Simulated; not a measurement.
**A computed series for InP: response to strain**

Start from InP in the zinc blende structure (space group F-43m, No. 216; a = 5.9598 Å). Axes: x, y, z lie along the cube axes.

Strains are applied to the cell and any free atomic positions relax; under stress the whole cell relaxes.

All numbers come from PBE (PAW, without spin-orbit coupling), earlier PAW set.

Candidates:
(a) uniaxial strain ε_yy = +3.58 %
(b) uniaxial stress, 0.5 GPa compression along x
(c) uniaxial stress, 3 GPa tension along z
(d) uniaxial strain ε_zz = +1.82 %
(e) uniaxial strain ε_zz = +3.12 %

Notes on the quantities. energy relative to the base: free energy F.

### Question
Order them by energy relative to the base, lowest first.

### Answer
(b) uniaxial stress, 0.5 GPa compression along x (+0.4 meV/atom), (d) uniaxial strain ε_zz = +1.82 % (+2.3 meV/atom), (e) uniaxial strain ε_zz = +3.12 % (+6.8 meV/atom), (a) uniaxial strain ε_yy = +3.58 % (+8.9 meV/atom), (c) uniaxial stress, 3 GPa tension along z (+12 meV/atom)

Stability under load was not tested beyond the relaxation.
